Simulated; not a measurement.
Given:

```
CELL_PARAMETERS angstrom
      3.08252     0.00000     0.00000
      1.54126     2.66954     0.00000
      1.54126    -0.88985     2.53141
ATOMIC_POSITIONS crystal
  Al 0.99945 0.00027 0.00082
  N  0.50055 0.24973 0.74918
```

No spin polarisation.

Computed with PBEsol, PAW, 420 eV (no SOC). Settings: 13×13×13 k-points, 0.05 eV Fermi–Dirac smearing.

### Question
Estimate the pressure (mean of the normal stresses, compression positive).

### Answer
1.39 GPa.

### Question
What band gap does the calculation give?

### Answer
3.18 eV.

The cells carry an imposed strain or load. No phonon test of stability was made. The cell was made from AlN in the zinc blende structure (space group F-43m, No. 216) by this change: biaxial strain −0.42 %, plane normal [111], relaxed out of plane. This is not the structure that AlN has at room temperature and ambient pressure.
